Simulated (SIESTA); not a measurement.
Input and output of a self-consistent single point for the (001) slab of NaCl (cut from a parent of space group no. 225; 8 atoms in the cell) (SIESTA).

Method of the run: GGA PBE, numerical atomic orbitals DZP, PseudoDojo PBE standard norm-conserving potentials (rewritten from UPF to PSML) (SIESTA 5.4.2).

The change in words: vacuum of 20 angstrom (first run: 14 Å). Reference geometry:
```
CELL_PARAMETERS angstrom
      4.00005     0.00000     0.00000
     -4.00005     4.00005     0.00000
      0.00000     0.00000    22.48541
ATOMIC_POSITIONS crystal
  Cl 0.00000 0.50000 0.43711
  Cl 0.00000 0.00000 0.31131
  Cl 0.00000 0.50000 0.68869
  Cl 0.00000 0.00000 0.56289
  Na 0.00000 0.00000 0.43711
  Na 0.00000 0.50000 0.31131
  Na 0.00000 0.00000 0.68869
  Na 0.00000 0.50000 0.56289
```

Reference input (self-consistent single point, DFT, GGA PBE, numerical atomic orbitals DZP, PseudoDojo PBE standard norm-conserving potentials (rewritten from UPF to PSML)): XC.functional = GGA; XC.authors = PBE; potentials = PseudoDojo PBE standard; PAO.BasisSize = DZP; PAO.EnergyShift = 0.01 Ry; MeshCutoff = 350 Ry; kgrid.MonkhorstPack = 8 8 1; OccupationFunction = FD; ElectronicTemperature = 116.05 K; MaxSCFIterations = 150; SCF.Mixer.Method = Broyden; SCF.Mixer.Weight = 0.2. This run's input differs from it in these lines:

```diff
@@ -14,3 +14,3 @@
     -4.000046000    4.000046000    0.000000000
-     0.000000000    0.000000000   22.485405000
+     0.000000000    0.000000000   28.485407000
 %endblock LatticeVectors
@@ -18,10 +18,10 @@
 %block AtomicCoordinatesAndAtomicSpecies
-    -2.000023000    2.000023000    9.828505438  1
-     0.000000000    0.000000000    6.999998887  1
-    -2.000023000    2.000023000   15.485406113  1
-     0.000000000    0.000000000   12.656899562  1
-     0.000000000    0.000000000    9.828505438  2
-    -2.000023000    2.000023000    6.999998887  2
-     0.000000000    0.000000000   15.485406113  2
-    -2.000023000    2.000023000   12.656899562  2
+     2.000023000    2.000023000   12.828516984  1
+     0.000000000    0.000000000   10.000001525  1
+     2.000023000    2.000023000   18.485405475  1
+     0.000000000    0.000000000   15.656890016  1
+     0.000000000    0.000000000   12.828516984  2
+     2.000023000    2.000023000   10.000001525  2
+     0.000000000    0.000000000   18.485405475  2
+     2.000023000    2.000023000   15.656890016  2
 %endblock AtomicCoordinatesAndAtomicSpecies
```

Output (repeated stretches shortened):

```
        iscf     Eharris(eV)        E_KS(eV)     FreeEng(eV)     dDmax    Ef(eV) dHmax(eV)
   scf:    1    -6782.791065    -6770.399829    -6770.399829  0.520242 -4.370210  2.189659
   scf:    2    -6770.703637    -6770.560558    -6770.560558  0.024260 -4.501058  1.685266
   scf:    3    -6770.737246    -6770.670106    -6770.670106  0.040047 -4.811574  0.715186
   scf:    4    -6770.686527    -6770.679408    -6770.679408  0.018593 -5.048522  0.081103
   scf:    5    -6770.679923    -6770.679769    -6770.679769  0.002591 -5.066441  0.048466
   [... 7 lines left out ...]
   scf:   13    -6770.680073    -6770.680073    -6770.680073  0.000034 -5.076236  0.000277
   scf:   14    -6770.680073    -6770.680073    -6770.680073  0.000021 -5.076147  0.000191
   scf:   15    -6770.680073    -6770.680073    -6770.680073  0.000014 -5.076090  0.000137
   scf:   16    -6770.680073    -6770.680073    -6770.680073  0.000008 -5.076057  0.000101
SCF Convergence by DM+H criterion
max |DM_out - DM_in|         :     0.0000080561
max |H_out - H_in|      (eV) :     0.0001012738
SCF cycle converged after 16 iterations

Using DM_out to compute the final energy and forces

siesta: E_KS(eV) =            -6770.6801

siesta: E_KS - E_eggbox =     -6770.6801

siesta: Atomic forces (eV/Ang):
     1   -0.000000   -0.000000   -0.010203
     2    0.000000   -0.000000   -0.176297
     3   -0.000000   -0.000000    0.176297
     4    0.000000   -0.000000    0.010203
     5   -0.000000   -0.000000   -0.061490
     6   -0.000000   -0.000000    0.190470
     7   -0.000000    0.000000   -0.190470
     8   -0.000000    0.000000    0.061490
   Tot   -0.000000   -0.000000   -0.000000
   Max    0.190470
   Res    0.077052    sqrt( Sum f_i^2 / 3N )
   Max    0.190470    constrained

   [... lines left out ...]
siesta: FreeEng =     -6770.680073
   [... lines left out ...]

siesta: Cell volume =        455.776995 Ang**3

siesta: Pressure (static):
siesta:                Solid            Molecule  Units
siesta:          -0.00002257         -0.00002323  Ry/Bohr**3
siesta:          -0.00207208         -0.00213242  eV/Ang**3
siesta:          -3.31983377         -3.41651686  kBar

siesta: Electric dipole (a.u.)  =    0.000000    0.000000    0.000000
siesta: Electric dipole (Debye) =    0.000000    0.000000    0.000000
```

The run converged in 16 iterations. Against the reference run the free energy stays essentially unchanged (within 1 meV/atom), the largest force goes from 0.183 to 0.190 eV/Å and the gap on the mesh stays at 5.015 eV. The longer cell also changes the real-space grid along z (from 300 to 400 points) and where the atoms sit on it, so the small change in force can be grid noise (the egg-box effect) and shouldn't be read as an effect of the vacuum.

The starting cell has typed, rounded lattice constants, without a prior relaxation at this level. The slab is cut from that crystal, and its faces are unrelaxed. Its lattice was rescaled by up to half a per cent. Spin polarisation is off, which suits closed-shell NaCl; a gap of a slab can lie between surface states. Values carry the incompleteness of an atom-centred basis.

Cost on one core of a shared machine: roughly 50 s.
